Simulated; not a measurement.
**Point defects in Cs2AgBiBr6**

Start from a 20-atom supercell of Cs$_{2}$AgBiBr$_{6}$ (space group Fm-3m, No. 225; a = 11.188 Å) at its relaxed geometry.

One neutral defect a cell, atoms relaxed at fixed cell.

Calculations: plane-wave PAW DFT at the PBEsol level (unnamed code 420 eV), no SOC, earlier PAW set.

| variant | pressure | total moment of the cell | energy gained by relaxation |
|---|---|---|---|
| perfect supercell | 0.0 GPa | – | – |
| Ag vacancy, symmetric start | -0.6 GPa | 0.0 μB | 0.10 eV |
| Cd on a Ag site, symmetric start | 0.6 GPa | 0.0 μB | 0.01 eV |
| Br vacancy, symmetric start | -0.2 GPa | 0.1 μB | 0.13 eV |

The magnetic state is the one reached from the starting moments; the real material's order can differ, and small cells can't hold many antiferromagnetic ones. In so small a cell the defect repeats every few ångströms: this is an ordered compound, not a dilute defect. The mesh was chosen for an insulator and is coarse for the gapless case. The defect started on the symmetric site and kept its symmetry, so it may sit on a saddle. Seeded moments were not kept for Ag vacancy and Cd on a Ag site. No Hubbard U is applied, and correlation can decide whether such a compound is a metal.
